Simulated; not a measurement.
**SnO under a change: pressure 3 GPa**

The reference is SnO (space group Cmce, No. 64; a = 4.5089 Å, b = 5.1626 Å, c = 12.1443 Å; an orthorhombic form, not the common tetragonal litharge one).

The change: a hydrostatic pressure of 3 GPa.

Calculations: Kohn–Sham DFT with the r2SCAN+rVV10 functional, run with PAW and 500 eV plane waves, no spin-orbit coupling. k-mesh 10×10×3 (Γ-centred); smearing 0.05 eV (Fermi–Dirac).

| quantity | base | changed | shift |
|---|---|---|---|
| volume per atom | 17.67 Å³ | 16.26 Å³ | -1.41 Å³ |
| density | 6.33 g/cm³ | 6.88 g/cm³ | +0.55 g/cm³ |
| space group | Cmce (No. 64) | Cmce (No. 64) | – |
| shortest interatomic distance | 213.6 pm | 213.2 pm | -0.4 pm |
| enthalpy H = E + PV relative to the base's energy | – | +0.32 eV/atom | – |
| band gap | 1.64 eV | 1.37 eV | -0.27 eV |
| gap character | – | indirect, Γ → Γ–S (75 % along) | – |
| electron mass | – | 0.17 mₑ along k, 0.50 mₑ across (off the special points) | – |
| hole mass | – | 1.7 mₑ along a, 2.9 mₑ along b, 0.31 mₑ along c (at Γ) | – |
| valence-band top at Γ (three highest levels, from the VBM) | 0.00, -1.71, -2.67 eV | 0.00, -2.06, -2.94 eV | – |

Load acts through the strain it causes; cell and atoms are relaxed under it. Masses are band curvatures over ±0.01 Å⁻¹ around the edge. Along k means along the line from Γ to the band edge. No phonon test of stability was made. k-point labels follow each cell's own Brillouin zone.
